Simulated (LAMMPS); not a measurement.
LAMMPS 22 Jul 2025, classical MD, EAM (Finnis-Sinclair form) (Fe_mm.eam.fs): Fe, 1458 atoms.

| Property | Value |
|---|---|
| task | MD, nve |
| potential | EAM (Finnis-Sinclair form), Fe_mm.eam.fs |
| copies of the repeat unit | 9×9×9 |
| shape (slab and sphere leave vacuum in the box) | bulk |
| steps | 2000 |
| timestep | 2 fs |
| thermo | 50 |
| newton | on (default) |
| atom_modify sort (bins of 2 Å where set) | 1000 (default) |
| comm_style | brick (default) |
| box | 25.8 × 25.8 × 25.8 Å |
| start | generated bcc lattice, warmed in an untimed run |

All runs start from one configuration, warmed at this fixed volume for 1000 steps under a thermostat at 100 K. The run at a skin of 2 Å has a mean temperature of 98.4 K and a mean pressure of -1.9 GPa.

One run each, on a shared machine, so no times are given.

With neigh_modify every 1 delay 0 check yes, skins of 0.1, 0.3, 0.5, 1, 1.5, 2, 3 Å were run. Further schedules:
- skin 1 Å, every 1 delay 10 check yes
- skin 2 Å, every 20 delay 0 check no
- skin 2 Å, every 100 delay 0 check no
- skin 0.3 Å, every 20 delay 0 check no
- skin 1 Å, every 10 delay 0 check yes
- skin 0.3 Å, every 100 delay 0 check no
- skin 1 Å, every 20 delay 0 check no

A schedule rebuilds too seldom if it shows a dangerous build, rebuilds less often than the check at every step does at that skin, or fails.

Q: Which schedules can miss pairs here, and how do rebuilds depend on the skin?

A: With the check at every step the rebuilds are 370 at 0.1 Å, 123 at 0.3 Å, 56 at 0.5 Å, 0 at 1 Å, 0 at 1.5 Å, 0 at 2 Å, 0 at 3 Å. Too seldom: skin 0.3 Å, every 20 delay 0 check no; skin 0.3 Å, every 100 delay 0 check no.

| setting | rebuilds | dangerous builds | list entries an atom | change of the total energy (meV/atom) |
|---|---|---|---|---|
| skin 0.1 Å, every 1 delay 0 check yes | 370 | — | 29.0 | under 0.001 |
| skin 0.3 Å, every 1 delay 0 check yes | 123 | — | 29.0 | under 0.001 |
| skin 0.5 Å, every 1 delay 0 check yes | 56 | — | 31.7 | under 0.001 |
| skin 1 Å, every 1 delay 0 check yes | 0 | — | 42.4 | under 0.001 |
| skin 1.5 Å, every 1 delay 0 check yes | 0 | — | 56.0 | under 0.001 |
| skin 2 Å, every 1 delay 0 check yes | 0 | — | 68.1 | under 0.001 |
| skin 3 Å, every 1 delay 0 check yes | 0 | — | 90.0 | under 0.001 |
| skin 1 Å, every 1 delay 10 check yes | 0 | 0 | 42.4 | under 0.001 |
| skin 2 Å, every 20 delay 0 check no | 100 | not counted | 68.1 | under 0.001 |
| skin 2 Å, every 100 delay 0 check no | 20 | not counted | 68.1 | under 0.001 |
| skin 0.3 Å, every 20 delay 0 check no | 100 | not counted | 29.0 | under 0.001 |
| skin 1 Å, every 10 delay 0 check yes | 0 | 0 | 42.4 | under 0.001 |
| skin 0.3 Å, every 100 delay 0 check no | 20 | not counted | 29.0 | under 0.001 |
| skin 1 Å, every 20 delay 0 check no | 100 | not counted | 42.4 | under 0.001 |

Where the energy changes as in the checked runs, the late rebuilds cost nothing that shows in this run. List entries are as LAMMPS prints them (Ave neighs/atom).
